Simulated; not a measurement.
Take LiF in the rock salt structure (space group Fm-3m, No. 225; a = 4.008 Å) as the base.

Level of theory: Kohn–Sham DFT with the PBEsol functional, run with PAW and 420 eV plane waves, no spin-orbit coupling.

Before the change:

| Item | Value |
|---|---|
| Gap character | direct at Γ |
| Shortest interatomic distance | 2.004 Å |
| Band gap | 9.05 eV |

Modification: a negative pressure, −1 GPa.

Problem. Predict the new gap character.

Solution. The gap character stays direct at Γ.

Problem. Estimate the effect on the shortest interatomic distance.

Solution. The shortest interatomic distance goes up by 0.009 Å to 2.013 Å.

Problem. What does the calculation give for the band gap after the change?

Solution. The band gap decreases by 0.12 eV to 8.93 eV.

Load acts through the strain it causes; cell and atoms are relaxed under it. Whether these cells are dynamically stable was not tested.
